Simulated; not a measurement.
Start from SiC in the zinc blende structure (space group F-43m, No. 216; a = 4.380 Å). Axes: x, y, z lie along the cube axes.

Calculations: Kohn–Sham DFT with the PBE functional, run with PAW and 420 eV plane waves, scalar-relativistic without spin-orbit coupling.

Base values:

- Pressure: 0.0 kbar
- Valley order: X along ⟨100⟩ 1.37 eV
- Valence-band top at Γ: 0.00, 0.00, 0.00 eV

Now apply this change: biaxial strain −1.50 %, plane normal [001], relaxed out of plane (Cartesian); in-plane vectors clamped, the third vector and the atoms free.

**Question.** What does the calculation give for the pressure, valley order and valence-band top at Γ after the change?

**Answer.** The pressure (mean of the normal stresses, compression positive) goes from zero to 44.9 kbar; the valley order (the lowest conduction-band minima on the path, energy above the VBM, named in the base's zone) becomes X along [010] 1.22 eV; X along [001] 1.45 eV (base: X along ⟨100⟩ 1.37 eV); the valence-band top at Γ (three highest levels, from the VBM) becomes 0.00, 0.00, -0.18 eV (base: 0.00, 0.00, 0.00 eV).

The levels and masses belong to the bands next to the band gap. Stability against distortions was not tested.
